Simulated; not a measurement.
## A computed series for Ba: element substitutions

Take Ba in the bcc (W type) structure (space group Im-3m, No. 229; a = 4.882 Å) as the base.

Each row replaces one element on all its sites; cell and atoms are relaxed.

Levels (PAW): PBEsol (420 eV, no spin-orbit coupling); r2SCAN (500 eV, scalar-relativistic without spin-orbit coupling).

Pressures by level, all at the geometries relaxed with PBEsol:

| case | PBEsol | r2SCAN |
|---|---|---|
| base | 0.0 GPa | 1.1 GPa |
| Ba → Ca | 0.0 GPa | 1.3 GPa |
| Ba → Mg | 0.0 GPa | 0.1 GPa |
| Ba → Sr | 0.0 GPa | 1.1 GPa |

Single points use the geometry relaxed with PBEsol. Their cutoffs differ, which shifts pressures a little. Stability against distortions was not tested. For Mg in this form, whether it has been made was not checked. This is not the structure that Ca has at room temperature and ambient pressure. This is not the structure that Mg has at room temperature and ambient pressure. This is not the structure that Sr has at room temperature and ambient pressure.
